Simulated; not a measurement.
Substrate model: alpha-Al2O3(0001), fully hydroxylated, (sqrt3 x sqrt3)R30 cell, 3 oxygen layers, lowest OH layer fixed; cell 8.3 x 8.3 Å at 120°; about 4 Å thick over the host's atoms, 18 atoms held. Computed with PBE-D3(BJ) (plane waves to 420 eV, PAW). Sampling: 1x1x1 k points. The slab states were run without spin polarisation. No Hubbard U. A thicker slab, a larger cell or a denser mesh can move such energies by a tenth of an eV or more. No zero-point or entropy terms are included. Each state was relaxed from one prepared geometry.

One H2O a cell is brought to the surface left by an earlier step (MoF6 exchanges a ligand with a surface O-H group and HF forms), after HF has left. Relaxed result near the molecule:

| atom | x (Å) | y (Å) | z (Å) |
|---|---|---|---|
| O(0) | -6.429 | 5.456 | 6.151 |
| O(1) | -1.796 | 2.891 | 6.134 |
| O(2) | -4.113 | 6.966 | 6.184 |
| O(3) | -4.109 | 4.328 | 6.819 |
| O(4) | -6.374 | 8.311 | 6.124 |
| O(6) | -1.687 | 5.420 | 6.079 |
| O(7) | -4.049 | 1.292 | 6.170 |
| O(8) | -6.481 | 2.811 | 6.167 |
| H(48) | -6.392 | 5.461 | 7.120 |
| H(50) | -3.139 | 6.977 | 6.253 |
| H(52) | -6.165 | 8.367 | 7.094 |
| H(54) | -1.691 | 5.119 | 7.001 |
| H(55) | -4.613 | 2.084 | 6.203 |
| H(56) | -6.530 | 2.892 | 7.132 |
| Mo(a0) | -4.055 | 4.193 | 8.585 |
| F(a1) | -2.984 | 2.698 | 8.732 |
| F(a2) | -5.353 | 5.603 | 8.687 |
| F(a3) | -2.572 | 5.336 | 8.690 |
| F(a4) | -5.537 | 2.991 | 8.703 |
| F(a5) | -4.114 | 4.348 | 10.465 |
| O(d0) | -6.168 | 8.392 | 8.790 |
| H(d1) | -5.687 | 7.590 | 9.062 |
| H(d2) | -5.653 | 9.145 | 9.125 |

Task: What is the adsorption energy against the free H2O and the slab before, and how much of it is dispersion?

Result: -0.63 eV (negative: bound); the D3 term gives -0.16 eV of it. Its closest contacts to the rest of the cell: O(d0)...H(52) 1.70 Å, H(d1)...F(a2) 2.05 Å, H(d1)...H(52) 2.17 Å.
